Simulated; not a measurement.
We consider fluorite HgF₂, described by HSE06 (plane waves, PAW).

Run with plane-wave cutoff 500 eV, 6×6×6 k mesh, gaussian smearing 0.02 eV, scalar-relativistic PAW data made under PBE.

Computed at the level's own relaxed cell.

### Question
Give the computed volume per atom, lattice constant a and band gap.

### Answer

- volume per atom: 14.36 Å³/atom
- lattice constant a: 5.565 Å
- band gap: 2.90 eV (on the SCF k mesh)

Spin–orbit coupling is not included.

Computed values are for the static lattice.

Cost on a shared machine: roughly 5 core-minutes.

The program is a first-principles code.
